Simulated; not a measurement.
Start of a relaxation of (CdSe)7/(MgSe)7 wurtzite (11-20) superlattice on CdSe (MgSe held in this type, which need not be the stable form):

```yaml
crystal:
  lattice:
    - [7.59097, 0.00000, 0.00000]
    - [0.00000, 7.15444, 0.00000]
    - [0.00000, 0.00000, 29.74045]
  atoms:
    - { symbol: Cd, position: [0.00000, 0.00000, 0.00000] }
    - { symbol: Se, position: [0.00000, 0.37600, 0.00000] }
    - { symbol: Cd, position: [0.66667, 0.50000, 0.00000] }
    - { symbol: Se, position: [0.66667, 0.87600, 0.00000] }
    - { symbol: Cd, position: [0.50000, 0.00000, 0.07369] }
    - { symbol: Se, position: [0.50000, 0.37600, 0.07369] }
    - { symbol: Cd, position: [0.16667, 0.50000, 0.07369] }
    - { symbol: Se, position: [0.16667, 0.87600, 0.07369] }
    - { symbol: Cd, position: [0.00000, 0.00000, 0.14738] }
    - { symbol: Se, position: [0.00000, 0.37600, 0.14738] }
    - { symbol: Cd, position: [0.66667, 0.50000, 0.14738] }
    - { symbol: Se, position: [0.66667, 0.87600, 0.14738] }
    - { symbol: Cd, position: [0.50000, 0.00000, 0.22107] }
    - { symbol: Se, position: [0.50000, 0.37600, 0.22107] }
    - { symbol: Cd, position: [0.16667, 0.50000, 0.22107] }
    - { symbol: Se, position: [0.16667, 0.87600, 0.22107] }
    - { symbol: Cd, position: [0.00000, 0.00000, 0.29476] }
    - { symbol: Se, position: [0.00000, 0.37600, 0.29476] }
    - { symbol: Cd, position: [0.66667, 0.50000, 0.29476] }
    - { symbol: Se, position: [0.66667, 0.87600, 0.29476] }
    - { symbol: Cd, position: [0.50000, 0.00000, 0.36846] }
    - { symbol: Se, position: [0.50000, 0.37600, 0.36846] }
    - { symbol: Cd, position: [0.16667, 0.50000, 0.36846] }
    - { symbol: Se, position: [0.16667, 0.87600, 0.36846] }
    - { symbol: Cd, position: [0.00000, 0.00000, 0.44215] }
    - { symbol: Se, position: [0.00000, 0.37600, 0.44215] }
    - { symbol: Cd, position: [0.66667, 0.50000, 0.44215] }
    - { symbol: Se, position: [0.66667, 0.87600, 0.44215] }
    - { symbol: Mg, position: [0.50000, 0.00000, 0.51357] }
    - { symbol: Se, position: [0.50000, 0.37600, 0.51357] }
    - { symbol: Mg, position: [0.16667, 0.50000, 0.51357] }
    - { symbol: Se, position: [0.16667, 0.87600, 0.51357] }
    - { symbol: Mg, position: [0.00000, 0.00000, 0.58274] }
    - { symbol: Se, position: [0.00000, 0.37600, 0.58274] }
    - { symbol: Mg, position: [0.66667, 0.50000, 0.58274] }
    - { symbol: Se, position: [0.66667, 0.87600, 0.58274] }
    - { symbol: Mg, position: [0.50000, 0.00000, 0.65191] }
    - { symbol: Se, position: [0.50000, 0.37600, 0.65191] }
    - { symbol: Mg, position: [0.16667, 0.50000, 0.65191] }
    - { symbol: Se, position: [0.16667, 0.87600, 0.65191] }
    - { symbol: Mg, position: [0.00000, 0.00000, 0.72107] }
    - { symbol: Se, position: [0.00000, 0.37600, 0.72107] }
    - { symbol: Mg, position: [0.66667, 0.50000, 0.72107] }
    - { symbol: Se, position: [0.66667, 0.87600, 0.72107] }
    - { symbol: Mg, position: [0.50000, 0.00000, 0.79024] }
    - { symbol: Se, position: [0.50000, 0.37600, 0.79024] }
    - { symbol: Mg, position: [0.16667, 0.50000, 0.79024] }
    - { symbol: Se, position: [0.16667, 0.87600, 0.79024] }
    - { symbol: Mg, position: [0.00000, 0.00000, 0.85941] }
    - { symbol: Se, position: [0.00000, 0.37600, 0.85941] }
    - { symbol: Mg, position: [0.66667, 0.50000, 0.85941] }
    - { symbol: Se, position: [0.66667, 0.87600, 0.85941] }
    - { symbol: Mg, position: [0.50000, 0.00000, 0.92857] }
    - { symbol: Se, position: [0.50000, 0.37600, 0.92857] }
    - { symbol: Mg, position: [0.16667, 0.50000, 0.92857] }
    - { symbol: Se, position: [0.16667, 0.87600, 0.92857] }
```

These are PBE (plane waves to 420 eV, PAW) values and carry that method's errors. Scalar-relativistic, without spin–orbit coupling. Its k-point mesh 3×4×1, Fermi–Dirac width 0.01 eV.

Held fixed: cell quantities a, b, angles; free forces relaxed under 0.02 eV/Å.

**Question.** What does it relax into, and how much energy is released?

**Answer.** The energy falls by 0.210 eV, and the end has space group Pmc2_1, which the start had and the run cannot lower.

```yaml
crystal:
  lattice:
    - [7.59097, 0.00000, 0.00000]
    - [0.00000, 7.15444, 0.00000]
    - [0.00000, 0.00000, 29.76763]
  atoms:
    - { symbol: Cd, position: [0.00174, 0.00196, 0.99999] }
    - { symbol: Se, position: [0.00066, 0.37979, 0.99954] }
    - { symbol: Cd, position: [0.66492, 0.50196, 0.99999] }
    - { symbol: Se, position: [0.66601, 0.87979, 0.99954] }
    - { symbol: Cd, position: [0.50070, 0.00237, 0.07364] }
    - { symbol: Se, position: [0.49987, 0.37851, 0.07394] }
    - { symbol: Cd, position: [0.16597, 0.50237, 0.07364] }
    - { symbol: Se, position: [0.16680, 0.87851, 0.07394] }
    - { symbol: Cd, position: [0.99988, 0.00292, 0.14747] }
    - { symbol: Se, position: [0.00015, 0.37871, 0.14741] }
    - { symbol: Cd, position: [0.66678, 0.50292, 0.14747] }
    - { symbol: Se, position: [0.66652, 0.87871, 0.14741] }
    - { symbol: Cd, position: [0.49993, 0.00280, 0.22107] }
    - { symbol: Se, position: [0.50012, 0.37859, 0.22107] }
    - { symbol: Cd, position: [0.16674, 0.50280, 0.22107] }
    - { symbol: Se, position: [0.16654, 0.87859, 0.22107] }
    - { symbol: Cd, position: [0.99988, 0.00292, 0.29468] }
    - { symbol: Se, position: [0.00015, 0.37871, 0.29474] }
    - { symbol: Cd, position: [0.66678, 0.50292, 0.29468] }
    - { symbol: Se, position: [0.66652, 0.87871, 0.29474] }
    - { symbol: Cd, position: [0.50070, 0.00237, 0.36851] }
    - { symbol: Se, position: [0.49987, 0.37851, 0.36820] }
    - { symbol: Cd, position: [0.16597, 0.50237, 0.36851] }
    - { symbol: Se, position: [0.16680, 0.87851, 0.36820] }
    - { symbol: Cd, position: [0.00174, 0.00196, 0.44215] }
    - { symbol: Se, position: [0.00066, 0.37979, 0.44261] }
    - { symbol: Cd, position: [0.66492, 0.50196, 0.44215] }
    - { symbol: Se, position: [0.66601, 0.87979, 0.44261] }
    - { symbol: Mg, position: [0.49992, 0.00048, 0.51331] }
    - { symbol: Se, position: [0.48989, 0.36897, 0.51417] }
    - { symbol: Mg, position: [0.16674, 0.50048, 0.51331] }
    - { symbol: Se, position: [0.17678, 0.86897, 0.51417] }
    - { symbol: Mg, position: [0.00057, 0.99991, 0.58252] }
    - { symbol: Se, position: [0.99158, 0.37096, 0.58221] }
    - { symbol: Mg, position: [0.66610, 0.49991, 0.58252] }
    - { symbol: Se, position: [0.67509, 0.87096, 0.58221] }
    - { symbol: Mg, position: [0.50119, 0.99952, 0.65161] }
    - { symbol: Se, position: [0.49225, 0.37146, 0.65180] }
    - { symbol: Mg, position: [0.16547, 0.49952, 0.65161] }
    - { symbol: Se, position: [0.17441, 0.87146, 0.65180] }
    - { symbol: Mg, position: [0.00102, 0.99980, 0.72107] }
    - { symbol: Se, position: [0.99229, 0.37169, 0.72107] }
    - { symbol: Mg, position: [0.66565, 0.49980, 0.72107] }
    - { symbol: Se, position: [0.67438, 0.87169, 0.72107] }
    - { symbol: Mg, position: [0.50119, 0.99952, 0.79054] }
    - { symbol: Se, position: [0.49225, 0.37146, 0.79035] }
    - { symbol: Mg, position: [0.16547, 0.49952, 0.79054] }
    - { symbol: Se, position: [0.17441, 0.87146, 0.79035] }
    - { symbol: Mg, position: [0.00057, 0.99991, 0.85963] }
    - { symbol: Se, position: [0.99158, 0.37096, 0.85994] }
    - { symbol: Mg, position: [0.66610, 0.49991, 0.85963] }
    - { symbol: Se, position: [0.67509, 0.87096, 0.85994] }
    - { symbol: Mg, position: [0.49992, 0.00048, 0.92883] }
    - { symbol: Se, position: [0.48989, 0.36897, 0.92797] }
    - { symbol: Mg, position: [0.16674, 0.50048, 0.92883] }
    - { symbol: Se, position: [0.17678, 0.86897, 0.92797] }
```
